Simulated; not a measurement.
Antifluorite Li2Te

The numbers are results of BLYP (PAW), not measurements.

Settings: plane-wave cutoff 520 eV, 10×10×10 k mesh, Fermi–Dirac smearing 0.01 eV, scalar-relativistic PAW data made under PBE.

Cell (relaxed at this level):

```cif
data_Li2Te
_chemical_formula_sum 'Li2 Te1'
_space_group_name_H-M_alt 'P 1'
_space_group_IT_number 1
_cell_length_a 4.67172
_cell_length_b 4.67172
_cell_length_c 4.67172
_cell_angle_alpha 60.000
_cell_angle_beta 60.000
_cell_angle_gamma 60.000
loop_
_space_group_symop_operation_xyz
  'x, y, z'
loop_
_atom_site_label
_atom_site_type_symbol
_atom_site_fract_x
_atom_site_fract_y
_atom_site_fract_z
_atom_site_occupancy
Li1 Li 0.25000 0.25000 0.25000 1
Li2 Li 0.75000 0.75000 0.75000 1
Te1 Te 0.00000 0.00000 0.00000 1
```

```yaml
bulk_modulus: 23.8 GPa
band_gap: 2.80 eV
smallest_direct_gap_on_the_k_points_sampled: 3.21 eV
pressure derivative B′ of the bulk modulus: 3.9
```

Spin–orbit coupling is not included; with these elements it can move the gap by several tenths of an eV or more.

Computed values are for the static lattice.

The result took around 30 core-seconds (rough).

The program is a code for electronic structure.
